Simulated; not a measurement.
For cubic perovskite RbCaF3 (cubic form, which distorts at low temperature), PBEsol (plane waves, PAW) gives:

| Quantity | Result |
|---|---|
| lattice parameter a | 4.436 Å |
| bulk modulus B0 | 52.7 GPa |
| cohesive energy | 4.87 eV/atom |
| band gap | 6.52 eV |

### Question
What does PBE0 (plane waves, PAW) give for the same quantities?

### Answer

- lattice constant a: 4.477 Å (rises by 0.9 %)
- bulk modulus: 50.7 GPa (decreases by 3.8 %)
- cohesive energy: 4.55 eV/atom (shrinks by 0.32 eV/atom)
- band gap: 9.34 eV (grows by 2.82 eV)

Changes are worked out from the printed values.

Unless a cell is named, each level is at its own relaxed cell (PBEsol 17.46, PBE0 17.95 Å³/atom).

Levels without +SOC have no spin–orbit coupling; where heavier elements are present it shifts gaps, mostly down, and can invert bands. Density-functional gaps are differences of (generalised) Kohn–Sham levels.

Caveats: the relaxation could not lower the start's symmetry, so the cell can be a saddle point above a distorted one (PBEsol, PBE0). The program's density-functional and Hartree–Fock values are scalar-relativistic unless marked +SOC, with PAW data made under PBE.
